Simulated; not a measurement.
Ag$_{3}$Sn (P-6m2): resistivity and electron-phonon coupling

Data:

```
CELL_PARAMETERS angstrom
      3.04032     0.00000     0.00000
     -1.52016     2.63299     0.00000
      0.00000     0.00000     9.39328
ATOMIC_POSITIONS crystal
  Ag 0.00000 0.00000 0.50000
  Ag 0.66667 0.33333 0.26193
  Ag 0.66667 0.33333 0.73807
  Sn 0.00000 0.00000 0.00000
```

The numbers are results of PBEsol, DFPT electron-phonon coupling, linearised Boltzmann equation (plane waves, PAW, scalar-relativistic), not measurements. How the cell was made: relaxed with this functional, without spin-orbit coupling.

- resistivity at 300 K: 5.9 (x), 5.9 (y), 8.3 (z) μΩ·cm
- resistivity at 77 K: 1.28 (x), 1.28 (y), 1.83 (z) μΩ·cm
- electron mean free path at 300 K (weighted by the current that each state carries): 14.2 (x), 14.2 (y), 14.8 (z) nm
- electron-phonon coupling λ: 0.43
- transport coupling λ_tr: 0.42
- logarithmic mean phonon energy: 7.9 meV
- density of states at the Fermi level: 0.59 states/(eV·spin·cell)

A metal at this level (no band gap). Only scattering by harmonic phonons is included (no impurities, grain boundaries, electron-electron scattering or thermal expansion). Spin-orbit coupling is left out. The self-energy correction of the phonons between q points moved λ by 2 %. The squared frequency of the phonon mode least converged on the k mesh is uncertain by 12 %. Halving the electron mesh (32x32x12) moves the resistivity by up to 14 % at 300 K, the mean free path by up to 5 %, the coupling by up to 5 %. Smearing 0.20 eV; phonons on a 5x5x2 q mesh, which this run doesn't test and which matters most at low temperature.

Computed structure, not matched to a measured one here, so possibly hypothetical: Ag3Sn (P-6m2).
